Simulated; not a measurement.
Electronic density of states of amorphous Si₃₀N₄₀, density 2.88 g/cm³, on a 2×2×2 Γ-centred mesh with a Gaussian width of 0.1 eV; energies count from the Fermi level, whose place inside the gap is arbitrary. Cell and mesh are small, so fine structure isn't converged. Method: PBE, scalar-relativistic without spin-orbit coupling (plane waves to 420 eV, PAW). Sampling: a 2×2×2 Γ-centred mesh; Fermi-Dirac width 0.02 eV; no spin polarisation. At PBE the levels at the filled edge of the gap are localised (band-tail or defect states), and the nearest spread-out levels lie 3.2 eV apart at the zone centre.

It comes from a melt-quench run on a machine-learned potential (CHGNet), relaxed afterwards by DFT. N atoms were pushed apart under 1.9 Å during the dynamics, to hinder bonds among them. The hot cell started wider than the set density and was brought back towards it in steps. It is the lowest in DFT energy of 2 quenches. It is a model cell: composition and starting density were chosen by hand, and all elements were melted together. No dispersion term was used. Its density started from a set value of 2.93 and ended at 2.88 g/cm³. The quench (nominally 91 K/ps over its main leg) was far faster than any real one, so the model tends to hold more defects than a real film. A cell of this size samples the disorder only roughly. The volume was free in the relaxation, at fixed shape. Stress components on the final sampling reach 4.6 GPa.

(E - EF (eV), states/(eV atom)): (-12.00, 0.00); (-11.90, 0.00); (-11.80, 0.00); (-11.70, 0.00); (-11.60, 0.01); (-11.50, 0.05); (-11.40, 0.10); (-11.30, 0.16); (-11.20, 0.19); (-11.10, 0.17); (-11.00, 0.17); (-10.90, 0.20); (-10.80, 0.26); (-10.70, 0.27); (-10.60, 0.30); (-10.50, 0.29); (-10.40, 0.25); (-10.30, 0.24); (-10.20, 0.20); (-10.10, 0.20); (-10.00, 0.23); (-9.90, 0.21); (-9.80, 0.23); (-9.70, 0.30); (-9.60, 0.25); (-9.50, 0.19); (-9.40, 0.24); (-9.30, 0.28); (-9.20, 0.27); (-9.10, 0.21); (-9.00, 0.18); (-8.90, 0.23); (-8.80, 0.30); (-8.70, 0.29); (-8.60, 0.27); (-8.50, 0.27); (-8.40, 0.29); (-8.30, 0.33); (-8.20, 0.29); (-8.10, 0.26); (-8.00, 0.28); (-7.90, 0.31); (-7.80, 0.32); (-7.70, 0.37); (-7.60, 0.44); (-7.50, 0.44); (-7.40, 0.41); (-7.30, 0.42); (-7.20, 0.43); (-7.10, 0.37); (-7.00, 0.40); (-6.90, 0.42); (-6.80, 0.43); (-6.70, 0.41); (-6.60, 0.38); (-6.50, 0.44); (-6.40, 0.45); (-6.30, 0.47); (-6.20, 0.48); (-6.10, 0.50); (-6.00, 0.51); (-5.90, 0.48); (-5.80, 0.47); (-5.70, 0.47); (-5.60, 0.51); (-5.50, 0.53); (-5.40, 0.54); (-5.30, 0.52); (-5.20, 0.46); (-5.10, 0.43); (-5.00, 0.38); (-4.90, 0.37); (-4.80, 0.39); (-4.70, 0.42); (-4.60, 0.39); (-4.50, 0.34); (-4.40, 0.32); (-4.30, 0.37); (-4.20, 0.36); (-4.10, 0.38); (-4.00, 0.41); (-3.90, 0.42); (-3.80, 0.40); (-3.70, 0.37); (-3.60, 0.33); (-3.50, 0.36); (-3.40, 0.45); (-3.30, 0.50); (-3.20, 0.49); (-3.10, 0.46); (-3.00, 0.46); (-2.90, 0.44); (-2.80, 0.43); (-2.70, 0.46); (-2.60, 0.41); (-2.50, 0.38); (-2.40, 0.39); (-2.30, 0.36); (-2.20, 0.28); (-2.10, 0.21); (-2.00, 0.19); (-1.90, 0.20); (-1.80, 0.21); (-1.70, 0.20); (-1.60, 0.12); (-1.50, 0.02); (-1.40, 0.01); (-1.30, 0.07); (-1.20, 0.15); (-1.10, 0.06); (-1.00, 0.00); (-0.90, 0.00); (-0.80, 0.00); (-0.70, 0.00); (-0.60, 0.00); (-0.50, 0.00); (-0.40, 0.00); (-0.30, 0.00); (-0.20, 0.00); (-0.10, 0.00); (0.00, 0.00); (0.10, 0.00); (0.20, 0.00); (0.30, 0.00); (0.40, 0.00); (0.50, 0.00); (0.60, 0.00); (0.70, 0.00); (0.80, 0.00); (0.90, 0.00); (1.00, 0.00); (1.10, 0.01); (1.20, 0.02); (1.30, 0.02); (1.40, 0.10); (1.50, 0.19); (1.60, 0.18); (1.70, 0.13); (1.80, 0.14); (1.90, 0.16); (2.00, 0.14); (2.10, 0.09); (2.20, 0.13); (2.30, 0.19); (2.40, 0.19); (2.50, 0.20); (2.60, 0.27); (2.70, 0.30); (2.80, 0.31); (2.90, 0.32); (3.00, 0.31); (3.10, 0.33); (3.20, 0.30); (3.30, 0.26); (3.40, 0.29); (3.50, 0.33); (3.60, 0.31); (3.70, 0.35); (3.80, 0.41); (3.90, 0.47); (4.00, 0.43); (4.10, 0.39)

The level gap on this mesh is 2.33 eV; the broadening fills part of it in the curve.
